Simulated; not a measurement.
**NH2 on the 1x1 (10-10) surface of wurtzite ZnO (cut with top plane O + Zn), one in a 2x1 cell, started at the site 'over O at depth 0.9 Å'**

Host crystal: wurtzite ZnO, with a band gap (PBE, scalar-relativistic without spin-orbit coupling).

All values below come from HSE06, at the PBE geometry and the start's symmetry (plane waves to 420 eV, PAW).

Set-up: 35 atoms, 9.4 Å thick at the start under the adsorbate (thin: gaps and levels are the slab's own); mesh 3x3x1; 0.01 eV smearing; dipole correction on; single point; on the structure that PBE left under its start's symmetry; spin-polarised, ending with about 0.1 μB a cell, a value that depends on the mesh; orders that need a larger cell were not tried, no spin-orbit, no U, no dispersion correction. The slab shows no gap over 0.04 eV on its mesh. The program's check for a lower electronic state was not made. It is one chosen start, not shown to be the lowest state of the adsorbate.

```
Property                                                                                                                                                                                  Result
-------------------------------------------------------------------------------------------------------------------------------  ---------------------------------------------------------------
energy of the end state, in which the adsorbate broke or entered a bond of the host, against NH3(g) − ½ H2(g) at the same level                                                          3.86 eV
change of the step from the bottom to the top vacuum level, against the clean slab                                                                                                      -0.19 eV
height of the binding atom over the mean of the host atoms within 0.3 Å of the top one                                                                                                   1.430 Å
note                                                                                                                             in the relaxation the adsorbate left its starting site by 0.9 Å
```

A negative adsorption energy means that the adsorbate is more stable on the surface than in its reference.
